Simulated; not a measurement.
Consider this model of amorphous Si₂₄O₄₈Rh.

```xyz
73
Lattice="10.3215 0.0000 0.0000 0.0000 10.3215 0.0000 0.0000 0.0000 10.3215" Properties=species:S:1:pos:R:3 pbc="T T T"
Si     0.7078     5.0035     1.9542
Si     2.2831     1.0859     6.0036
Si     1.9101     3.2817    10.2700
Si     4.5632     2.3611    10.0517
Si     9.4325     7.0229     1.1146
Si     4.9483     7.6000     2.2193
Si     7.7136     2.1691     7.5406
Si     8.3163     4.9009     2.7570
Si     5.9439     4.9868     0.7040
Si     3.1587     9.0105     8.0406
Si     3.5827     6.4599     6.2695
Si     0.2143     9.8506     4.2944
Si     8.3125     7.7638     8.9158
Si     0.5824     8.9304     9.7712
Si     9.7527     1.5333     9.8232
Si     5.8321     8.3169     5.1067
Si     8.5500     0.8594     2.2617
Si     5.6674     0.1003     1.4440
Si     2.1207     7.3099     3.7085
Si     4.8150     0.9331     4.2262
Si     7.3762     2.7412     4.5442
Si     3.2217     3.6014     7.7200
Si     6.8777     5.2234     8.0795
Si     6.2305     9.7165     7.8552
O      5.4759     1.0368     0.0948
O      4.5087     2.8187     8.4481
O      9.8812     8.2192     8.6871
O      8.1294     1.9697     3.3501
O      6.4915     8.7967     6.5499
O      1.3431     8.7277     3.8858
O      5.8596     2.1343     4.6639
O      9.8631     0.1046     2.8809
O      8.7225     6.5652     2.5975
O      0.1757     8.2732     0.9296
O      4.6822     9.5207     8.3852
O      1.8939     4.0677     1.3855
O      3.4721     7.6402     2.8738
O      6.0477     7.7151     3.4448
O      7.5340     4.3497     4.1049
O      4.9675     6.9835     5.5921
O      5.0850     3.6048     0.6536
O      0.8928     0.7410     5.1922
O      2.3184     2.4852     6.8940
O      3.6648     4.8914     6.7957
O      8.0985     2.4684     5.9782
O      9.8080     4.1990     2.7181
O      5.1202     8.8920     1.2230
O      8.8246     1.5789     0.8323
O      5.1474     6.1661     1.4904
O      3.3807     1.3567     4.8311
O      7.3540     4.6248     1.4670
O      8.9655     1.6104     8.4096
O      6.1195     5.5196     9.5018
O      8.0061     6.4501     7.9712
O      8.1591     7.2888     0.1638
O      0.3122     0.1915     9.8458
O      7.3175     9.0605     8.8907
O      7.2325    10.2379     1.9438
O      0.4175     2.8025     9.9254
O      2.4160     6.5877     5.1382
O      2.3694     4.2065     8.9925
O      2.5654    10.1159     6.9790
O      6.5643     0.9906     7.6120
O      1.2655     6.1906     2.8974
O      9.3534     9.1192     5.1415
O      5.0403     9.7305     4.7519
O      7.3750     3.6464     8.1833
O      3.2085     7.4825     7.4770
O     10.2850     5.7040     0.6633
O      2.1583     8.8367     9.3413
O      4.8087     0.8805     2.5951
O      2.9940     2.0627     0.1221
Rh     7.9649     8.2128     4.1673
```

Method: PBE, scalar-relativistic without spin-orbit coupling (plane waves to 420 eV, PAW). The cell was run spin-polarised and has a net moment of 1 μB but an absolute moment of 3.1 μB, so it holds regions of opposite spin. The charges below belong to this spin state.

The cell was made by melting and quenching with the CHGNet potential and then relaxed with DFT. O atoms were pushed apart under 1.9 Å during the dynamics, to hinder bonds among them. The hot cell started wider than the set density and was brought back towards it in steps. It is the lowest in DFT energy of 2 quenches. It is a model cell: composition and starting density were chosen by hand, and all elements were melted together. No dispersion term was used. Its density started from a set value of 2.33 and ended at 2.33 g/cm³. The simulated quench (nominally 480 K/ps over its main leg) is rapid and tends to freeze in more defects than a deposited or slowly cooled glass has. A cell of this size samples the disorder only roughly. The volume was held where the preparation left it, at a PBE pressure of -0.9 GPa (tension). Stress components on the final sampling reach 2.9 GPa.

Neighbours within Si-Si 2.60 Å, Si-O 1.92 Å, Si-Rh 2.78 Å, O-O 1.58 Å, O-Rh 2.50 Å, Rh-Rh 3.12 Å count as bonded. Two cations that share two anions don't count as bonded, nor two that share one unless they lie closer than Si-Si 2.38 Å, Si-Rh 2.71 Å, Rh-Rh 3.04 Å.

Problem. Give the coordination numbers, mean bond lengths and angles.

Solution. 
| Property | Result |
|---|---|
| Mean coordination of Si by anions | 3.96 (1 with 3, 23 with 4); 1 close contacts or bonds to cations besides |
| Mean coordination of O | 2.04 (46 with 2, 2 with 3) |
| Mean coordination of Rh by anions | 3.00 (1 with 3); 1 close contacts or bonds to cations besides |
| Mean Si-O bond | 1.642 Å (spread 0.024 Å, 95 counted) |
| Mean O-Rh bond | 2.143 Å (spread 0.196 Å, 3 counted) |
| Bond angle at Si | mean 109.1°, spread 7.5° |
| Bond angle at O | mean 138.9°, spread 17.0° |
| Bond angle at Rh | mean 108.0°, spread 35.2° |

Problem. Which atoms depart from the most common coordination of their element?

Solution. Si16 has 5 (O29 1.66 Å, O66 1.66 Å, O40 1.66 Å, O38 1.78 Å, Rh73 2.33 Å); Si23 has 3 (O53 1.64 Å, O67 1.66 Å, O54 1.67 Å); O33 has 3 (Si5 1.71 Å, Si8 1.72 Å, Rh73 2.40 Å); O38 has 3 (Si6 1.65 Å, Si16 1.78 Å, Rh73 2.11 Å).

Problem. List the pairs of like atoms that count as bonded by the rules above.

Solution. There are none by these rules.

Problem. What Bader charges do the atoms carry, from a run on the zone centre alone?

Solution. Means (range): Si +3.24 e (+2.50 to +3.31), O -1.63 e (-1.66 to -1.29), Rh +0.49 e (+0.49 to +0.49).
| atom | charge (e) |
|---|---|
| Si1 | +3.28 |
| Si2 | +3.29 |
| Si3 | +3.28 |
| Si4 | +3.27 |
| Si5 | +3.25 |
| Si6 | +3.29 |
| Si7 | +3.29 |
| Si8 | +3.25 |
| Si9 | +3.29 |
| Si10 | +3.29 |
| Si11 | +3.29 |
| Si12 | +3.27 |
| Si13 | +3.26 |
| Si14 | +3.28 |
| Si15 | +3.31 |
| Si16 | +3.15 |
| Si17 | +3.29 |
| Si18 | +3.27 |
| Si19 | +3.30 |
| Si20 | +3.29 |
| Si21 | +3.29 |
| Si22 | +3.27 |
| Si23 | +2.50 |
| Si24 | +3.28 |
| O25 | -1.63 |
| O26 | -1.63 |
| O27 | -1.64 |
| O28 | -1.66 |
| O29 | -1.63 |
| O30 | -1.65 |
| O31 | -1.65 |
| O32 | -1.64 |
| O33 | -1.60 |
| O34 | -1.63 |
| O35 | -1.64 |
| O36 | -1.63 |
| O37 | -1.65 |
| O38 | -1.55 |
| O39 | -1.63 |
| O40 | -1.65 |
| O41 | -1.65 |
| O42 | -1.63 |
| O43 | -1.64 |
| O44 | -1.64 |
| O45 | -1.64 |
| O46 | -1.63 |
| O47 | -1.63 |
| O48 | -1.65 |
| O49 | -1.65 |
| O50 | -1.64 |
| O51 | -1.64 |
| O52 | -1.64 |
| O53 | -1.65 |
| O54 | -1.63 |
| O55 | -1.64 |
| O56 | -1.66 |
| O57 | -1.64 |
| O58 | -1.65 |
| O59 | -1.65 |
| O60 | -1.65 |
| O61 | -1.63 |
| O62 | -1.65 |
| O63 | -1.64 |
| O64 | -1.65 |
| O65 | -1.29 |
| O66 | -1.66 |
| O67 | -1.64 |
| O68 | -1.65 |
| O69 | -1.64 |
| O70 | -1.63 |
| O71 | -1.64 |
| O72 | -1.64 |
| Rh73 | +0.49 |
